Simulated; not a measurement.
Surface: Ge(100) surface of dimers buckled in the p(2x2) pattern, one row of 4 dimers, 4 layers, bottom layer H-capped and fixed; cell 8.1 x 16.1 Å; about 5 Å thick over the host's atoms, 24 atoms held; the lower dihydride is canted and the layers over it are shifted sideways by a few tenths of an Å, alike in all states. Method: PBE-D3(BJ) (plane waves to 420 eV, PAW). k mesh 2 x 1 x 1. The slab states were run without spin polarisation. Slab thickness, cell and mesh are as stated and are not converged limits. All energies are electronic energies at 0 K, without vibrations. Each state was relaxed from one prepared geometry.

One Si2Cl6 a cell is brought to Ge(100) with buckled dimers. Relaxed result near the molecule:

```
atom    x (Å)   y (Å)   z (Å)
------  -----  ------  ------
Ge(26)  3.722   8.933   6.067
Si(a0)  4.529   8.876  10.147
Si(a1)  5.974   8.346  11.907
Cl(a2)  7.250   9.913  12.231
Cl(a3)  4.899   7.960  13.603
Cl(a4)  7.050   6.689  11.371
Cl(a5)  5.727   9.292   8.521
Cl(a6)  3.378  10.511  10.563
Cl(a7)  3.336   7.269   9.731
```

Problem. What is the adsorption energy against the free Si2Cl6 and the slab before, and how much of it is dispersion?

Solution. -0.54 eV (negative: bound); the D3 term gives -0.51 eV of it. Its closest contacts to the rest of the cell: Cl(a5)...Ge(26) 3.19 Å, Cl(a7)...Ge(3) 3.77 Å, Cl(a7)...Ge(24) 3.93 Å.
